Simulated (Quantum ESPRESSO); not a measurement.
## One base run on the (001) slab of AlN (cut from a parent of space group no. 186; 8 atoms in the cell) and variants with one or two settings moved

```xyz
8
Lattice="3.1480 0.0000 0.0000 -1.5740 2.7262 0.0000 0.0000 0.0000 24.1203" Properties=species:S:1:pos:R:3 pbc="T T T"
Al     1.5740     0.9087     8.5949
Al     0.0000     1.8175    11.1034
Al     1.5740     0.9087    13.6118
Al     0.0000     1.8175    16.1203
N      1.5740     0.9087    10.5084
N      0.0000     1.8175     8.0000
N      1.5740     0.9087    15.5254
N      0.0000     1.8175    13.0169
```

Base run A: Quantum ESPRESSO 7.5 with PBE, PseudoDojo standard norm-conserving (PBE) pseudopotentials, self-consistent single point.

Its settings: ecutwfc = 85 Ry; occupations = smearing; smearing = gaussian; degauss = 0.0073499 Ry; potentials = {Al: Al.upf, N: N.upf}; K_POINTS = automatic 6 6 1 0 0 0; tefield = true; dipfield = true; edir = 3; emaxpos = 0.97; eopreg = 0.05; eamp = 0; conv_thr = 1e-08 Ry; mixing_beta = 0.4.

The starting cell comes from a database of computed structures (which also holds hypothetical and non-ambient phases and stackings), without a prior relaxation at this level. The slab is cut from that crystal, and its faces are unrelaxed. Its lattice was rescaled in the plane by a random factor within 2.5 % of one. Spin polarisation is off, though cut faces can carry moments; the slab shows no gap. In the base run, forces exceed 1 eV/Å. Without a gap this mesh is coarse (it stands for a supercell whose shortest in-plane vector is 19 Å).

ΔF is the free energy per atom less that of run A. 

Run A gave: largest force (eV/Å) 2.384; k-points 20.

Runs:
- B: vacuum of 18 angstrom (first run: 16 Å); tefield: true → default; dipfield: true → default; edir: 3 → default; emaxpos: 0.97 → default; eopreg: 0.05 → default; eamp: 0 → default; and 1 further keys
- C: K_POINTS: automatic 6 6 1 0 0 0 → automatic 4 4 1 1 1 0
- D: smearing: gaussian → fermi-dirac
- E: mixing_ndim: default → 6

Task: What does run B change against A?

Result: The free energy drops by 2.2 meV/atom and the largest force goes from 2.384 to 2.346 eV/Å.

Task: What does run D change against A?

Result: The free energy drops by 9.9 meV/atom and the largest force goes from 2.384 to 2.395 eV/Å.

| run | ΔF (meV/atom) | largest force (eV/Å) | k-points |
|---|---|---|---|
| A | 0.00 | 2.384 | 20 |
| B | -2.2 | 2.346 | 7 |
| C | -2.2 | 2.493 | 8 |
| D | -9.9 | 2.395 | 20 |
| E | 0.00 | 2.384 | 20 |
